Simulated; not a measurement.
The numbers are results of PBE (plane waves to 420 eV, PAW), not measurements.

Host crystal: hexagonal WC, a metal or without a clear band gap (PBE).

Electrostatic potential energy of an electron, averaged over planes parallel to the surface, in eV from the Fermi level, for N on the 1x1 (0001) surface of hexagonal WC (cut with top plane W), one in a 2x2 cell, started at the site 'bridge W-W (span 2.9 Å)':

(z (Å), V (eV)): (5.54, 4.91); (5.83, 4.91); (6.12, 4.90); (6.42, 4.89); (6.71, 4.87); (7.00, 4.83); (7.29, 4.74); (7.58, 4.56); (7.88, 4.19); (8.17, 3.45); (8.46, 1.98); (8.75, -0.91); (9.04, -6.97); (9.33, -14.78); (9.62, -20.07); (9.92, -20.30); (10.21, -15.67); (10.50, -9.50); (10.79, -8.25); (11.08, -9.97); (11.38, -8.52); (11.67, -6.89); (11.96, -11.56); (12.25, -18.21); (12.54, -21.42); (12.83, -19.35); (13.12, -13.14); (13.42, -7.43); (13.71, -8.00); (14.00, -9.67); (14.29, -7.82); (14.58, -7.28); (14.88, -13.07); (15.17, -19.29); (15.46, -21.36); (15.75, -18.15); (16.04, -11.52); (16.33, -7.01); (16.62, -8.61); (16.92, -9.68); (17.21, -7.63); (17.50, -8.79); (17.79, -15.18); (18.08, -20.21); (18.38, -20.46); (18.67, -15.71); (18.96, -8.90); (19.25, -3.66); (19.54, -0.53); (19.83, 2.21); (20.12, 4.07); (20.42, 4.76); (20.71, 5.05); (21.00, 5.17); (21.29, 5.22); (21.58, 5.24); (21.88, 5.25); (22.17, 5.25); (22.46, 5.25); (22.75, 5.25); (23.04, 5.25); (23.33, 5.25); (23.62, 5.25)

Set-up: 29 atoms, 8.4 Å thick at the start under the adsorbate (thin: gaps and levels are the slab's own); mesh 6x6x1; 0.1 eV smearing; dipole correction on; 12 atoms held, the rest relaxed; held to the start's symmetry, so lower structures may exist; no spin, no spin-orbit, no U, no dispersion correction. At the end it is bonded to 3 W. In PBE it is, or lies within 0.03 eV of, the lowest of the starts that converged.

Task: The surface cell has an area of 29.58 Å². What dipole along the normal does the step between the two vacuum levels imply?

Result: the top vacuum level lies 0.34 eV above the bottom one; p = −ε₀ A ΔV (ε₀ = 0.005526 e/(V·Å)) gives -0.06 e·Å a cell.
